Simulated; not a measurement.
**Lattice constant a of rock-salt oxides and chalcogenides of divalent metals: PBEsol against PBE**

unnamed code (plane waves, PAW); cells keep the symmetry of their structure type. The program is a plane-wave DFT code; potentials: the later of its two PAW sets. Static lattice, each level relaxed to under 0.1 GPa.

Here x stands for PBE a and y for PBEsol less PBE.

```
solid  PBE a (Å)  PBEsol less PBE (Å)
-----  ---------  -------------------
CdO        4.768                    ?
CaO        4.831               -0.064
MgS        5.230               -0.048
MgSe       5.508               -0.059
BaO        5.573               -0.084
CaS        5.712               -0.079
TePb       6.569               -0.126
BaTe       7.065               -0.123
```

Task: Fit y against x with a straight line, and predict the withheld value at x = 4.768.

Result: With u = x - 5.8, the rows have u = -0.9690, -0.5700, -0.2920, -0.2270, -0.0880, 0.7690, 1.2650. Means: u -0.016000, y -0.0833. About the means, the sum of products is -0.12919 and the sum of squares of u is 3.5982; the slope is their ratio. Least squares gives y = -0.0839 - 0.03590·u. Residuals (row less fit): -0.0149, 0.0154, 0.0144, -0.0082, 0.0017, -0.0145, 0.0063; standard error 0.0141 (degrees of freedom: 5). The slope is -0.0359 with a standard error of 0.0074. At the withheld row, u = -1.0320, so y = -0.0839 - 0.03590 × (-1.0320) = -0.0469 Å. The calculation gives -0.077 Å, 0.0301 Å below the prediction (38.6 % of the range of y in the table). The row lies outside the fitted rows, so this is an extrapolation. From the scatter of the fitted rows alone, a prediction at this place has a standard error of 0.0168 Å, so the miss is 1.8 times that.

The rows are a random draw from the solids of this series computed here; series whose standard error about the line passes 12 to 30 % of the range of y, or with no trend, aren't shown in this form.
